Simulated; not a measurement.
OH on the 1x1 (101) surface of tetragonal ZrO2 (a metastable polymorph) (cut with top plane O), one in a 2x1 cell, energies for each (46.4 Å²). Energies are against H2O(g) − ½ H2(g), without zero-point or thermal terms; each row is named by its start (#2, #3: further inequivalent places of a kind).

Method: PBE (plane waves to 420 eV, PAW).

Set-up: 38 atoms, 7.6 Å thick at the start under the adsorbate (thin: gaps and levels are the slab's own); mesh 3x3x1; 0.01 eV smearing; dipole correction on; 16 atoms held, the rest relaxed; each run with such symmetry as its start has; spin-polarised, no spin-orbit, no U, no dispersion correction.

A negative adsorption energy means that the adsorbate is more stable on the surface than in its reference. Starts that drift may end in the same place. Heights count from the host atoms within 0.3 Å of the top one.

| starting site | E_ads (eV) | height (Å) | nearest host atom (Å) | bonded to | change of the vacuum step (eV) | lateral drift (Å) | moment (μB) |
|---|---|---|---|---|---|---|---|
| top O | 1.94 | 1.45 | Zr 2.14 | Zr | -0.11 | 1.7 | 1.0 |
| top O #2 | 1.57 | 1.18 | Zr 2.09 | Zr | -0.05 | 1.7 | 1.0 |
| top Zr | 1.94 | 1.44 | Zr 2.14 | Zr | -0.10 | 0.2 | 1.0 |
| over Zr at depth 1.0 Å (the adsorbate broke or entered a bond of the host) | 1.46 | 0.91 | Zr 2.06 | Zr | -0.07 | 0.5 | 1.0 |
| over O at depth 1.5 Å | 1.42 | 1.06 | Zr 2.08 | Zr | -0.12 | 1.6 | 1.0 |
| hollow beside Zr | 1.94 | 1.44 | Zr 2.13 | Zr | -0.12 | 0.8 | 1.0 |
| hollow O-O-O-Zr-Zr over O at depth 1.8 Å (the adsorbate broke or entered a bond of the host) | 1.46 | 0.90 | Zr 2.05 | Zr | -0.07 | 1.7 | 1.0 |
| bridge O-Zr (span 2.0 Å) (the adsorbate broke or entered a bond of the host) | 1.76 | 0.82 | Zr 2.09 | Zr | 0.05 | 0.2 | 1.0 |
| bridge O-O (span 4.1 Å) | 1.57 | 1.17 | Zr 2.09 | Zr | -0.08 | 0.8 | 1.0 |
